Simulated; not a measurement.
The reference is LaCoO₃ (10 atoms a cell; ferromagnetic).

LaCoO3 is modelled in the orthorhombic space group Imma (No. 74), Pearson symbol oI20. Conventional cell: a = 5.3264 Å, b = 7.5423 Å, c = 5.4226 Å, α = 90.00°, β = 90.00°, γ = 90.00°. La on 4e is coordinated by 12 O at 2.391–3.031 Å. Co on 4b is coordinated by 6 O at 1.915–1.917 Å (octahedral). O1 on 4e is coordinated by 2 Co at 1.915 Å and 1 La at 2.391 Å and 2 La at 2.687 Å and 1 La at 3.031 Å. O2 on 8g is coordinated by 2 Co at 1.917 Å and 2 La at 2.494 Å and 2 La at 2.871 Å (octahedral). (Neighbours: up to the widest gap in distance over summed covalent radii, below 1.35, at either atom; cation-cation and far metal-metal contacts left out.)
(The calculation used a cell of 10 atoms; values per cell refer to that cell.)

Computed with PBEsol, PAW, 420 eV (no spin-orbit coupling).

Base values:

The volume per atom comes out as 10.89 Å³ and the largest site moment is 0.98 μB.

Modification: cell and atoms relaxed at P = 1.5 GPa.

Predict the new volume per atom and largest site moment.

The volume per atom shrinks by 0.09 Å³, from 10.89 Å³ to 10.81 Å³; the largest site moment is nearly the same (0.98 μB before, 0.95 μB after).

Both final runs used an 8 × 8 × 8 k-mesh. Each relaxation kept the symmetry of its starting cell; stability was not tested. No Hubbard U is applied, and the spin state is the run's own (LaCoO3 ferromagnetic); this run is a ferromagnetic metal in a hypothetical Imma cell, whereas real LaCoO3 is rhombohedral (R-3c) and, at low temperature, a non-magnetic low-spin insulator.
